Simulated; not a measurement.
Subject: the strain energy of Si, cell A over cell B. The value is E(A) − E(B), in meV per atom.

A: Si (diamond strained to the symmetry Imma, not the high-pressure Imma phase), 4 atoms in the cell: lattice held at the given values, k-point mesh 6×8×8 on the run's own vectors.
```
CELL_PARAMETERS angstrom
      5.54200     0.00000     0.00000
      0.00000     3.91879     0.00000
      0.00000     0.00000     3.76338
ATOMIC_POSITIONS crystal
  Si 0.00250 0.00000 0.00000
  Si 0.24750 0.50000 0.00000
  Si 0.50250 0.50000 0.50000
  Si 0.74750 0.00000 0.50000
```

B: Si (diamond, Fd-3m), 2 atoms in the cell, k-point mesh 10×10×10 on the run's own vectors.
```yaml
crystal:
  lattice:
    - [0.00000, 2.73499, 2.73499]
    - [2.73499, 0.00000, 2.73499]
    - [2.73499, 2.73499, 0.00000]
  atoms:
    - { symbol: Si, position: [0.75000, 0.75000, 0.75000] }
    - { symbol: Si, position: [0.50000, 0.50000, 0.50000] }
```

Computed with an electronic-structure code (plane waves, PAW), the program's default PAW set, cutoff 420 eV, 500 eV for r2SCAN. The structures are at rest with PBE, within the held lattices; other levels are single points on them. HSE06 runs on coarser k-point meshes, mended by the PBE difference between the two meshes. Neutral cells; Fermi-Dirac smearing of at most 0.05 eV in the solids, energies taken to zero width. The lattices are those relaxed with PBE or held as stated, so at other levels the solids can be strained, which adds to the spread. A dispersion term (D3(BJ), or D4 for r2SCAN) was computed beside these levels and is taken off wherever the name lacks it. Static lattices, no vibrational contributions.

Task: Estimate the value that r2SCAN returns for this input.

Result: 11 meV/atom for A less B, so Si (diamond, Fd-3m) (B) lies lower.

Task: List the value at the remaining levels and say how far they part.

Result: 
```
Level  value (meV/atom)  less r2SCAN
-----  ----------------  -----------
PBE                  10           -1
HSE06                 9           -2
```

The levels span only 2 meV/atom, too little to tell them apart.

The program is a code for electronic structure.
